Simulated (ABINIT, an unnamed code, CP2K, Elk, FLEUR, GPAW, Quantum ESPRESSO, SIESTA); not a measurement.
# One structure in several programs: AlN (P6_3mc, 4 atoms in the cell)

Self-consistent single point, at a second geometry (lattice scaled by 0.98). First geometry:

```
AlN
1.0
    3.13485     0.00000     0.00000
   -1.56742     2.71486     0.00000
    0.00000     0.00000     5.02699
Al N
2 2
Direct
  0.66667   0.33333   0.49929
  0.33333   0.66667   0.99929
  0.66667   0.33333   0.88071
  0.33333   0.66667   0.38071
```

Shared settings, as the unnamed code writes them: kpoints.mp_grid.grid = 12 12 7; scf.occupations.method = fixed. Potentials and cutoffs stand in the table.

| code | model | ΔF from the first geometry (meV/atom) | pressure (GPa) | largest force (eV/Å) | gap on the mesh (eV) | cutoff |
|---|---|---|---|---|---|---|
| ABINIT | PBE, norm-conserving pseudopotentials (PseudoDojo nc-sr-05 PBE standard) | 19.3 | 11.67 | 0.024 | 4.538 | 1143 eV |
| SIESTA | GGA PBE, numerical atomic orbitals DZP, PseudoDojo PBE standard norm-conserving potentials (rewritten from UPF to PSML) | 27.2 | 13.79 | 0.012 | 4.675 | grid 350 Ry |
| unnamed code | PBE, PAW files | 20.4 | 11.71 | 0.025 | 4.529 | default |
| CP2K | PBE, GPW, DZVP-MOLOPT-SR-GTH basis, GTH-PBE potentials (GTH_POTENTIALS) | 17.8 | 11.20 | – | 4.670 | grid 400 Ry |
| FLEUR | PBE, all-electron FLAPW (FLEUR), scalar-relativistic valence | 23.8 | – | 0.026 | 4.552 | Kmax 4.6 1/bohr |
| Elk | PBE, all-electron FP-LAPW, Elk's shipped species files, LAPW+lo basis | 20.8 | – | – | 4.489 | rgkmax 7.5 |
| GPAW | PBE, GPAW PAW datasets PBE (gpaw-data 1.0.1) | 26.9 | – | 0.024 | 4.551 | 900 eV |
| Quantum ESPRESSO | PBE, PseudoDojo standard norm-conserving (PBE) pseudopotentials | 19.3 | 11.67 | 0.024 | 4.538 | 85 Ry |

A dash marks a value that a program does not give, or that is left out as unsure.

Gaps are read on the mesh.

The spread over the programs that give each value: ΔF from the first geometry within 9.4 meV/atom; pressure within 2.59 GPa; largest force within 0.014 eV/Å; gap on the mesh within 0.186 eV.

SIESTA and CP2K use small atom-centred bases, whose incompleteness enters pressures, forces and empty levels differently from a plane-wave cutoff. FLEUR and Elk treat all electrons, but the usual bases taken here (sphere radii, linearisation, local orbitals, empty states) were not tested for convergence, so the values are no reference for the others. The unnamed code's pressure is given at a fixed set of plane waves, as the other plane-wave codes print theirs; with its correction for the finite basis it is 11.98 GPa (the shift of 0.27 GPa shows how far the cutoff is from converged). The pressure of GPAW is left out: its cutoff lies under the one at which its stress was checked. In the pressure, SIESTA (by 2.12) lies more than 1 GPa from the median of the plane-wave programs. In the gap, SIESTA (by 0.138) and CP2K (by 0.132) lie more than 0.12 eV from the median of the plane-wave programs.

The starting cell comes from a database of computed structures (which also holds hypothetical and non-ambient phases and stackings), without a prior relaxation at this level. Its lattice was rescaled by a random factor within 2.5 % of one. For this run, on top of that: lattice scaled by 0.98.

Keys are those of the unnamed code.
